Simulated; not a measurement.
```xyz
12
Lattice="3.3720 0.0000 0.0000 -1.6860 2.9202 0.0000 0.0000 0.0000 38.7400" Properties=species:S:1:pos:R:3 pbc="T T T"
S      1.6860     0.9734     9.2469
Ti     0.0000     0.0000    10.6788
S      0.0000     1.9468    12.1025
S      0.0000     0.0000    15.0499
Ti     0.0000     1.9468    16.4758
S      1.6860     0.9734    17.9009
S      0.0000     1.9468    20.8392
Ti     1.6860     0.9734    22.2643
S     -1.6860     2.9202    23.6902
S      1.6860     0.9734    26.6374
Ti     0.0000     0.0000    28.0611
S      0.0000     1.9468    29.4931
```

Method: PBE+D3(BJ) (plane waves to 420 eV, PAW). No spin–orbit coupling; the runs are not spin-polarised. Its k-point mesh 15×15×1, Fermi–Dirac width 0.05 eV. A dipole correction is on.

Question: Name the layers and their stacking, and give its main results.

Answer: 4 layers of TiS2, started at parallel, shifted by (1/3,2/3) (TiS2 octahedral (1T); facing atoms over hollows or bridges).
The step of the vacuum level across the stack (top less bottom) comes out as 0.00 eV and the work functions of the lower and upper faces is 5.85 and 5.85 eV.
